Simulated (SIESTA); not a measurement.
How far to go with the k-point mesh at a smearing width of 0.02 eV: Hf (P-3m1, 2 atoms in the cell)

```
Hf
1.0
    1.60298    -2.77643     0.00000
    1.60298     2.77643     0.00000
    0.00000     0.00000     5.07525
Hf
2
Cartesian
  1.60298   0.92548   1.31881
  1.60298  -0.92548   3.80644
```

Computed with SIESTA with GGA PBE, numerical atomic orbitals DZP, PseudoDojo PBE standard norm-conserving potentials (rewritten from UPF to PSML).

Base settings: XC.functional = GGA; XC.authors = PBE; potentials = PseudoDojo PBE standard; PAO.BasisSize = DZP; PAO.EnergyShift = 0.005 Ry; MeshCutoff = 400 Ry; kgrid.MonkhorstPack = 6 6 3; OccupationFunction = FD; ElectronicTemperature = 0.1 eV; MaxSCFIterations = 150.

In this ladder: ElectronicTemperature = 0.02 eV.

Only quantities that move along the ladder and can be compared are tabulated.

Core times come from one kind of shared machine, to one figure; runs under 30 s give none.

The starting cell has typed, rounded lattice constants, without a prior relaxation at this level. Its lattice was rescaled by up to half a per cent. One atom was moved a little off its site on purpose. Values carry the incompleteness of an atom-centred basis. Without a gap this mesh is coarse (it stands for a supercell whose shortest vector is 15 Å).

```csv
kgrid.MonkhorstPack,free energy less the last step's (meV/atom),pressure (GPa),largest difference of a force vector from the last step's (eV/Å),core time / last (rough)
4 4 3,29.40,-0.10,0.008,–
5 5 3,3.44,-1.10,0.038,0.2
6 6 4,17.04,-0.35,0.053,–
7 7 4,-0.03,-0.36,0.012,–
9 9 5,-1.65,-0.74,0.014,0.2
11 11 6,1.40,-0.35,0.010,0.2
13 13 7,0.66,-0.53,0.013,0.5
16 16 9,0.30,-0.58,0.000,0.5
19 19 11,0.28,-0.59,0.003,0.6
23 23 13,0.00,-0.60,0.000,1
```

Coarsest kgrid.MonkhorstPack that holds the forces within 0.02 eV/Å of the last step, with all finer ones: 7 7 4; the step before is off by 0.053 eV/Å.

Coarsest kgrid.MonkhorstPack that holds the free energy within 5 meV/atom of the last step, with all finer ones: 7 7 4; the step before is off by 17 meV/atom.

Coarsest kgrid.MonkhorstPack that holds the pressure within 0.1 GPa of the last step, with all finer ones: 13 13 7; the step before is off by 0.24 GPa.

Two neighbours can agree and both be off: 6 6 4 and 7 7 4 differ by 0.00 GPa in the pressure, yet lie about 0.24 GPa from the last step.
